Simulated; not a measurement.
## A computed series for MoTe2: response to strain

Consider MoTe₂ (space group P6_3/mmc, No. 194; a = 3.497 Å, c = 13.696 Å; layered, stacked along the Cartesian z axis). Axes: x lies along a and z along c of the hexagonal cell.

Strains are applied to the cell and any free atomic positions relax.

Method: PBE-D3(BJ), without spin-orbit coupling.

```json
[
 {"variant": "base", "electron mass": "–", "band gap": "0.60 eV", "smallest direct gap": "1.03 eV", "gap character": "–"},
 {"variant": "uniaxial strain ε_xx = −3.00 %", "electron mass": "0.63 mₑ along y, 0.39 mₑ across (off the special points)", "band gap": "0.38 eV", "smallest direct gap": "0.89 eV", "gap character": "indirect, Y → Σ₀–Γ (38 % along)"},
 {"variant": "uniaxial strain ε_xx = −2.40 %", "electron mass": "0.64 mₑ along y, 0.40 mₑ across (off the special points)", "band gap": "0.48 eV", "smallest direct gap": "0.92 eV", "gap character": "indirect, Y → Σ₀–Γ (38 % along)"},
 {"variant": "uniaxial strain ε_xx = −1.80 %", "electron mass": "0.33 mₑ along x, 0.61 mₑ along y, 0.39 mₑ along z (off the special points)", "band gap": "0.56 eV", "smallest direct gap": "[?]", "gap character": "indirect, Σ₀–Γ (81 % along) → Σ₀–Γ (44 % along)"},
 {"variant": "uniaxial strain ε_xx = −1.20 %", "electron mass": "0.34 mₑ along x, 0.62 mₑ along y, 0.40 mₑ along z (off the special points)", "band gap": "[?]", "smallest direct gap": "[?]", "gap character": "indirect, Σ₀–Γ (81 % along) → Σ₀–Γ (44 % along)"},
 {"variant": "uniaxial strain ε_xx = −0.60 %", "electron mass": "0.34 mₑ along x, 0.63 mₑ along y, 0.41 mₑ along z (off the special points)", "band gap": "0.60 eV", "smallest direct gap": "[?]", "gap character": "indirect, Σ₀–Γ (81 % along) → Σ₀–Γ (44 % along)"}
]
```

**Question.** What belongs in the blanks?

**Answer.** 
- uniaxial strain ε_xx = −1.80 %, smallest direct gap: 0.95 eV
- uniaxial strain ε_xx = −1.20 %, band gap: 0.58 eV
- uniaxial strain ε_xx = −1.20 %, smallest direct gap: 0.98 eV
- uniaxial strain ε_xx = −0.60 %, smallest direct gap: 1.00 eV

With Te present, leaving out spin-orbit coupling can change the band edges. Masses are band curvatures over ±0.01 Å⁻¹ around the edge. No phonon test of stability was made. The program warned that a D3 coordination switch lies within reach, so dispersion energies are less smooth here. k-point labels follow each cell's own Brillouin zone.
